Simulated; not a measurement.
**GaAs: alloy series**

Consider GaAs in the zinc blende structure (space group F-43m, No. 216).

```cif
data_As4Ga4
_chemical_formula_sum 'As4 Ga4'
_space_group_name_H-M_alt 'F-43m'
_space_group_IT_number 216
_space_group_name_Hall 'F -4 2 3'
_cell_length_a 5.65942
_cell_length_b 5.65942
_cell_length_c 5.65942
_cell_angle_alpha 90.000
_cell_angle_beta 90.000
_cell_angle_gamma 90.000
loop_
_atom_site_label
_atom_site_type_symbol
_atom_site_symmetry_multiplicity
_atom_site_Wyckoff_symbol
_atom_site_fract_x
_atom_site_fract_y
_atom_site_fract_z
_atom_site_occupancy
As1 As 4 c 0.25000 0.25000 0.25000 1
Ga1 Ga 4 a 0.00000 0.00000 0.00000 1
```
(The calculation used a cell of 2 atoms; values per cell refer to that cell.)

The other end (x = 1) is AlAs in the zinc blende structure (space group F-43m, No. 216): 22.84 Å³/atom, gap 1.34 eV.

Al replaces a fraction x of Ga; each row is one arrangement (x, atoms in the cell, starting space group or random), fully relaxed.

The values are results of PBEsol (PAW, scalar-relativistic without spin-orbit coupling), earlier PAW set, not measurements.

Notes on the quantities. bowing parameter b of this ordering: Eg = [1−x] Eg[0] + x Eg[1] − b x [1−x]. Eg is the smallest gap, direct in GaAs but indirect in AlAs, so b mixes two kinds of gap and isn't the bowing of a single band edge.

| case | bowing parameter b of this ordering | mixing energy |
|---|---|---|
| x(Al) = 0.25, 8 atoms, Cm | -0.2 eV | +3 meV/atom |
| x(Al) = 0.25, 8 atoms, P-43m | -0.5 eV | +3 meV/atom |
| x(Al) = 0.333, 6 atoms, P3m1 | 0.0 eV | +2 meV/atom |
| x(Al) = 0.75, 8 atoms, P-4m2 | -1.2 eV | +2 meV/atom |

Each cell is one ordered arrangement of few atoms, which overstates ordering effects compared with a random alloy. The k-meshes differ between the cells, which can shift mixing energies this small by a similar amount, so they don't rank the arrangements. Stability against distortions was not tested.
